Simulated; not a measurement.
BP: biaxial strain +1.50 %, plane normal [001], relaxed out of plane

Start from BP in the zinc blende structure (space group F-43m, No. 216; a = 4.548 Å). Axes: x, y, z lie along the cube axes.

It is then changed as follows: tensile biaxial strain of 1.50 % in the plane normal to [001], as in epitaxy on a mismatched substrate; the out-of-plane cell vector and the atoms relax.

Level of theory: PBE, no spin-orbit coupling. Γ-centred 12×12×12 mesh, Fermi–Dirac width 0.05 eV.

The volume per atom goes up by 0.28 Å³ (11.76 Å³ → 12.04 Å³) and the shortest interatomic distance grows by 0.016 Å (1.969 Å → 1.985 Å). The energy increases by 6.1 meV/atom and the pressure (mean of the normal stresses, compression positive) falls by 3.615 GPa (0.01 GPa → -3.61 GPa). The band gap drops by 0.28 eV to 0.97 eV and the gap character comes out as indirect, Γ → Γ–M (83 % along). The smallest direct gap drops by 0.246 eV, from 3.39 eV to 3.15 eV and the electron mass becomes 1.2 mₑ along k, 0.23 mₑ across (off the special points) (base: 1.3 mₑ along k, 0.23 mₑ across (off the special points)). The hole mass is 0.33 mₑ out of plane, 0.25 mₑ in plane (at Γ) and the valence-band top at Γ (three highest levels, from the VBM) goes from 0.00, 0.00, 0.00 eV to 0.00, -0.20, -0.20 eV. The out-of-plane strain comes out as -0.65 % and the ratio −ε⊥/ε∥ is 0.43. The mean in-plane stress (compression positive) is -5.4 GPa.

Final structure (turned so that z lies along the plane normal):

```
BP
1.0
    3.26442     0.00000     0.00000
    0.00000     3.26442     0.00000
    1.63221    -1.63221     2.25949
B P
1 1
Direct
  0.00000   0.00000   0.00000
  0.75000   0.75000   0.50000
```

Masses are band curvatures over ±0.01 Å⁻¹ around the edge. Along k means along the line from Γ to the band edge. No phonon test of stability was made. k-point labels follow each cell's own Brillouin zone.
